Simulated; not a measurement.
Given:

```
CELL_PARAMETERS angstrom
      5.67308     0.00000     0.00000
      0.00000     5.32421     0.00000
      0.00000     0.00000     4.70395
ATOMIC_POSITIONS crystal
  Pb 0.24112 0.00375 0.75000
  Pb 0.75888 0.99625 0.25000
  Pb 0.24112 0.49625 0.25000
  Pb 0.75888 0.50375 0.75000
  O  0.85579 0.91596 0.75000
  O  0.14421 0.08404 0.25000
  O  0.85579 0.58404 0.25000
  O  0.14421 0.41596 0.75000
```

Computed with PBEsol+D3BJ with spin-orbit coupling, rigid bands (plane waves, PAW). Condition of this run: spin-orbit coupling switched on. Geometry: cell and atoms relaxed with PBEsol+d3bj.

Predict the electron conductivity mass (n e² τ/σ) at 300 K, by direction if it differs.

0.42 (x), 0.33 (y), 0.22 (z) mₑ.

What conductivity effective mass do dilute holes have at 300 K?

1.75 (x), 3.3 (y), 2.3 (z) mₑ.

And the band gap?

1.71 eV at this level; semilocal functionals usually fall short of the measured gap.

Rigid bands, one relaxation time for all states, no polarons. Geometry: cell and atoms relaxed with PBEsol+D3(BJ).

PbO (Pbcm) is not the form stable at room temperature and pressure; it is a metastable, high-pressure, high- or low-temperature or hypothetical form. PBEsol with a dispersion correction tends to overbind, so the cell can be several per cent short, in bad cases over ten, which usually narrows a gap: PbO (Pbcm).
